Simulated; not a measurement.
## (SrZrO3)4/(KNbO3)4 cubic perovskite (001) superlattice on SrZrO3 (SrZrO3 and KNbO3 held in this type, which need not be the stable form; untilted, as the cell's symmetry holds it, where a distortion can lie lower; ending in P4mm with a mean c/a of 0.98, so no longer cubic)

A (001) superlattice of 4 unit cells of SrZrO3 and 4 of KNbO3 (both in the cubic perovskite type), in-plane lattice that of SrZrO3; the cell holds Sr4O24Zr4K4Nb4 (SrZrO3 and KNbO3 held in this type, which need not be the stable form; untilted, as the cell's symmetry holds it, where a distortion can lie lower; ending in P4mm with a mean c/a of 0.98, so no longer cubic). Offsets are the edge of KNbO3 less that of SrZrO3. The (001) layers of KNbO3 are formally charged (KO −, NbO2 +) and those of SrZrO3 neutral, so the two interfaces, ZrO2/KO and NbO2/SrO, are unlike and polar. The layers answer with polar shifts, clearest in SrZrO3, where both Sr and Zr move against the oxygens of their layers, while the bulk band edges behind the offsets are those of cells without such shifts. One offset is given for the pair of interfaces; with the potential sloping in both layers, the offset at each interface differs from it, which matters for a valence offset this small.

Methods: PBE (plane waves to 420 eV, PAW); HSE06 (plane waves to 420 eV, PAW). Geometries and values that name no level are of the first. Spin–orbit coupling is left out; the runs are not spin-polarised. Its k-point mesh 9×9×1, Fermi–Dirac width 0.05 eV. HSE06 ran on meshes of its own (5×5×5); its edges and gaps are taken over the mesh and over extra points off it, mostly where PBE has its edges.

period: 32.75 Å
in-plane lattice vector: 4.172 Å
strain of bulk KNbO3 held on this lattice, in plane and along the normal: +3.62 %, then -1.26 %
slope of the mean potential energy in SrZrO3: -0.5 MV/cm × e
slope of the mean potential energy in KNbO3: +0.7 MV/cm × e
valence offset, KNbO3 less SrZrO3 (PBE): +0.13 eV
valence offset, KNbO3 less SrZrO3 (HSE06 edges on the PBE line-up): +0.14 eV
conduction offset, KNbO3 less SrZrO3 (HSE06 edges on the PBE line-up): -2.18 eV
alignment (HSE06 edges on the PBE line-up): type I (straddling)

```
CELL_PARAMETERS angstrom
      4.17207     0.00000     0.00000
      0.00000     4.17207     0.00000
      0.00000     0.00000    32.74607
ATOMIC_POSITIONS crystal
  Sr 0.00000 0.00000 0.00210
  O  0.50000 0.50000 0.99678
  Zr 0.50000 0.50000 0.06381
  O  0.50000 0.00000 0.05788
  O  0.00000 0.50000 0.05788
  Sr 0.00000 0.00000 0.13313
  O  0.50000 0.50000 0.12538
  Zr 0.50000 0.50000 0.19196
  O  0.50000 0.00000 0.18658
  O  0.00000 0.50000 0.18658
  Sr 0.00000 0.00000 0.26203
  O  0.50000 0.50000 0.25386
  Zr 0.50000 0.50000 0.32032
  O  0.50000 0.00000 0.31502
  O  0.00000 0.50000 0.31502
  Sr 0.00000 0.00000 0.39069
  O  0.50000 0.50000 0.38236
  Zr 0.50000 0.50000 0.44781
  O  0.50000 0.00000 0.44194
  O  0.00000 0.50000 0.44194
  K  0.00000 0.00000 0.51247
  O  0.50000 0.50000 0.51298
  Nb 0.50000 0.50000 0.57158
  O  0.50000 0.00000 0.57310
  O  0.00000 0.50000 0.57310
  K  0.00000 0.00000 0.63368
  O  0.50000 0.50000 0.63462
  Nb 0.50000 0.50000 0.69349
  O  0.50000 0.00000 0.69500
  O  0.00000 0.50000 0.69500
  K  0.00000 0.00000 0.75510
  O  0.50000 0.50000 0.75633
  Nb 0.50000 0.50000 0.81532
  O  0.50000 0.00000 0.81677
  O  0.00000 0.50000 0.81677
  K  0.00000 0.00000 0.87586
  O  0.50000 0.50000 0.87800
  Nb 0.50000 0.50000 0.93789
  O  0.50000 0.00000 0.94027
  O  0.00000 0.50000 0.94027
```
